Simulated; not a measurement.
Cu_B in zinc-blende BP: one set of geometries, relaxed with PBE, evaluated (PAW, plane waves to 420 eV, 500 eV under r2SCAN) with PBE, r2SCAN.

Details: 64-site cell; 2×2×2 shifted k-points; start: the B site; charged states image-corrected; no Hubbard U; energies good to tenths of an eV; flagged in the runs: a doubtful potential alignment.

```tsv
quantity	PBE	r2SCAN
host gap (eV)	1.25	1.42
ε(−1/−2) above the VBM (eV)	1.11	1.15
largest moment on one atom at charge −1 (μB)	0.14	0.15
```

PBE narrows the gap by 0.17 eV against r2SCAN, the highest level run, while the one level listed, ε(−1/−2), stays at the same height above the valence-band maximum within the accuracy of these energies.

The program is a code for electronic structure.
